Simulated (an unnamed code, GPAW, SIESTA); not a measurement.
## Code comparison for ZnGa₂Te₄ (I-4, 7 atoms in the cell)

Self-consistent single point.

```xyz
7
Lattice="-2.9822 2.9822 5.9128 2.9822 -2.9822 5.9128 2.9822 2.9822 -5.9128" Properties=species:S:1:pos:R:3 pbc="T T T"
Zn     0.0000     0.0000     0.0000
Ga     0.0000     0.0000     5.9128
Ga     2.9822     0.0000     2.9564
Te     1.5621    -1.4013     7.4791
Te     1.5809     1.4201    -1.5663
Te     1.4201     4.3835     1.5663
Te     1.4013     1.5621     4.3465
```

Shared settings, as the unnamed code writes them: kpoints.mp_grid.grid = 6 6 6; scf.occupations.method = fixed. Potentials and cutoffs stand in the table.

```csv
code,model,pressure (GPa),largest force (eV/Å),gap on the mesh (eV),cutoff
GPAW,"LDA (Perdew-Wang 92), GPAW PAW datasets LDA (gpaw-data 1.0.1)",-1.46,0.150,1.047,800 eV
SIESTA,"LDA PW92, numerical atomic orbitals TZP, PseudoDojo LDA standard norm-conserving potentials (rewritten from UPF to PSML)",-0.80,0.366,1.030,grid 350 Ry
unnamed code,"LDA (PW92), PAW files made with PBE",-1.37,0.134,1.039,420 eV
```

Gaps are read on the mesh.

On the unnamed code's run: spin-orbit coupling is off.

The spread over the programs that give each value: pressure within 0.66 GPa; largest force within 0.232 eV/Å; gap on the mesh within 0.017 eV.

SIESTA uses small atom-centred bases, whose incompleteness enters pressures, forces and empty levels differently from a plane-wave cutoff. The unnamed code's pressure is given at a fixed set of plane waves, as the other plane-wave codes print theirs; with its correction for the finite basis it is -1.34 GPa. In the force vectors, SIESTA (by 0.242) lies more than 0.08 eV/Å from the median of the plane-wave programs.

On the base mesh (3 3 3) the same programs gave: the unnamed code pressure -1.35 GPa, gap on the mesh 1.036 eV; GPAW pressure -1.44 GPa, gap on the mesh 1.043 eV; SIESTA pressure -0.77 GPa, gap on the mesh 1.029 eV.

The starting cell comes from a database of computed structures (which also holds hypothetical and non-ambient phases and stackings), without a prior relaxation at this level. Its lattice was rescaled by a random factor within 2.5 % of one.

Left out of this page: CP2K (on another mesh).

Keys are those of the unnamed code.
